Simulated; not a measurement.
The structure below was relaxed with r2SCAN, no SOC.

```
MoSb2
1.0
    0.00000     3.28284     3.28284
    3.28284     0.00000     3.28284
    3.28284     3.28284     0.00000
Mo Sb
1 2
Direct
  0.00000   0.00000   0.00000
  0.25000   0.25000   0.25000
  0.75000   0.75000   0.75000
```

Question: Find the space group and the Wyckoff positions.

Answer: Space group Fm-3m (No. 225); a = b = c = 6.566 Å, α = β = γ = 90.00°

| atom | site | symmetry | x | y | z |
|---|---|---|---|---|---|
| Mo | 4a | m-3m | 0.0000 | 0.0000 | 0.0000 |
| Sb | 8c | -43m | 0.2500 | 0.2500 | 0.2500 |

A substituted structure is a hypothetical phase: it was relaxed in the symmetry of its start and not tested for stability.
